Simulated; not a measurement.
Starting geometry of a relaxation of a model of amorphous Si34 on silicon (001), as a machine-learned potential (CHGNet) left it. It is a model cell: composition and starting density were chosen by hand.

```
CELL_PARAMETERS angstrom
      7.73575     0.00000     0.00000
      0.00000     7.73575     0.00000
      0.00000     0.00000    24.33827
ATOMIC_POSITIONS crystal
  Si 0.96599 0.99328 0.01285
  Si 0.99459 0.48703 0.01248
  Si 0.45802 0.99479 0.00564
  Si 0.47993 0.49558 0.00784
  Si 0.98759 0.24098 0.06896
  Si 0.98472 0.74121 0.06818
  Si 0.47861 0.24446 0.06454
  Si 0.48071 0.74612 0.06475
  Si 0.23927 0.24486 0.12442
  Si 0.23842 0.74545 0.12426
  Si 0.73466 0.24556 0.12337
  Si 0.73499 0.74548 0.12386
  Si 0.24431 0.99720 0.18125
  Si 0.24404 0.49480 0.18121
  Si 0.74235 0.99744 0.18057
  Si 0.74212 0.49460 0.18077
  Si 0.99581 0.00092 0.23804
  Si 0.99601 0.49486 0.23821
  Si 0.49631 0.00088 0.23809
  Si 0.49631 0.49488 0.23832
  Si 0.00159 0.24964 0.29776
  Si 0.00168 0.74847 0.29268
  Si 0.50215 0.24939 0.29780
  Si 0.50203 0.74886 0.29263
  Si 0.25560 0.25158 0.35682
  Si 0.25423 0.75066 0.34843
  Si 0.75566 0.25067 0.35668
  Si 0.75414 0.75058 0.34846
  Si 0.26509 0.98756 0.41039
  Si 0.26531 0.51609 0.41053
  Si 0.76833 0.98652 0.40989
  Si 0.75957 0.51577 0.41081
  Si 0.65764 0.85473 0.68813
  Si 0.50198 0.83691 0.76952
  Si 0.21873 0.78208 0.73821
  Si 0.02699 0.89911 0.56531
  Si 0.54015 0.02227 0.54987
  Si 0.57546 0.34991 0.83134
  Si 0.04916 0.00492 0.78226
  Si 0.77320 0.73161 0.90998
  Si 0.14574 0.49971 0.77658
  Si 0.01373 0.59390 0.45812
  Si 0.66432 0.64509 0.82293
  Si 0.18679 0.98942 0.94678
  Si 0.27835 0.37473 0.85793
  Si 0.71550 0.99551 0.95454
  Si 0.96209 0.71039 0.81416
  Si 0.07663 0.14892 0.86911
  Si 0.51471 0.59719 0.46420
  Si 0.74448 0.47510 0.95925
  Si 0.80034 0.41963 0.58420
  Si 0.49059 0.78453 0.60846
  Si 0.09057 0.73561 0.90473
  Si 0.52014 0.91343 0.46028
  Si 0.57173 0.14169 0.70978
  Si 0.35783 0.26267 0.57175
  Si 0.07006 0.25516 0.72051
  Si 0.02134 0.90845 0.46279
  Si 0.02096 0.59670 0.55401
  Si 0.81326 0.26888 0.66821
  Si 0.81209 0.10570 0.58284
  Si 0.52323 0.51880 0.56037
  Si 0.23255 0.50471 0.94677
  Si 0.22579 0.88900 0.64197
  Si 0.77156 0.23667 0.89812
  Si 0.30208 0.18097 0.66282
```

Calculation: PBE, scalar-relativistic without spin-orbit coupling (plane waves to 420 eV, PAW). Sampling: a 2×2×1 Γ-centred mesh; Fermi-Dirac width 0.05 eV; no spin polarisation. The cell may change along c alone.

Bonds are counted up to Si-Si 2.72 Å.

### Question
What does the relaxation do?

### Answer
The energy falls by 48 meV/atom in 13 steps, and the largest force component goes from 0.88 to 0.029 eV/Å. The run converged. The volume changes by -3.8 %, to 1401.6 Å³ (the energy change holds a step of up to some meV/atom where a fresh plane-wave basis is taken at the new cell). Stress components of up to 1.5 GPa stay. Mean coordination at one set of cut-offs (metal atoms count anions alone where O, N, F or Cl are present; crystal and film together): Si 3.91 to 4.06.

### Question
Which 6 atoms move most, and how (Å, apart from the cell's own change and a common shift)?

### Answer

```csv
atom,dx,dy,dz
Si33,0.77,0.29,-0.74
Si34,0.58,0.22,-0.55
Si55,-0.16,0.29,0.63
Si59,0.31,-0.57,0.26
Si56,-0.28,0.50,0.21
Si36,-0.25,-0.38,0.41
```
